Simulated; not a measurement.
## MgS: strain along the normal

MgS (rock salt, Fm-3m, 17.879 Å³/atom and stress up to 0.01 GPa in the relaxed cell) under an equal strain ε in the (001) plane with the normal axis free, as in a coherent film. PBE in a plane-wave DFT program (PAW, default set), 420 eV, 11×11×11 Γ-centred mesh, Fermi-Dirac smearing 0.05 eV; ions are relaxed, or left where forces stay under 0.02 eV/Å, within the symmetry of each cell.

Here s stands for strain and y for normal strain.

```
strain (%)  normal strain (%)
----------  -----------------
-3.00                       ?
-1.50                    0.93
-1.00                    0.62
-0.50                    0.31
0.00                     0.00
0.50                    -0.29
1.00                    -0.59
1.50                    -0.87
```

The 7 complete rows are fitted with a straight line, y against s. Means: s 0, y 0.016. About the means, the sum of products is -4.2100 and the sum of squares of s is 7.0000; the slope is their ratio. Least squares gives y = 0.016 - 0.6014·s. Residuals (row less fit): 0.012, 0.003, -0.007, -0.016, -0.005, -0.005, 0.016; standard error 0.012 (degrees of freedom: 5). The slope, -0.601 ± 0.005, is the elastic response of the normal axis, −2C12/C11 for this plane.

What does the fit predict for y at s = -3.00, and how far is the calculated value from it?

y = 0.016 - 0.6014 × (-3.0) = 1.820%. The calculation gives 1.92%, 0.100% above the prediction (3.6 % of the range of y in the table). The row lies outside the fitted rows, so this is an extrapolation. From the scatter of the fitted rows alone, a prediction at this place has a standard error of 0.019%, so the miss is 5.3 times that.

A polynomial of degree 2 through the 12 other runs of the series gives 1.91 there, so most of the miss is curvature that the fit leaves out. Rows are the converged runs of the series near zero and its far end; series whose fitted rows scatter by over a few per cent of the range, as at a crossing or softening among them, aren't shown in this form, nor equations of state whose B0' disagrees with the runs' pressures. Most that stay on the fit to the last digits aren't either.
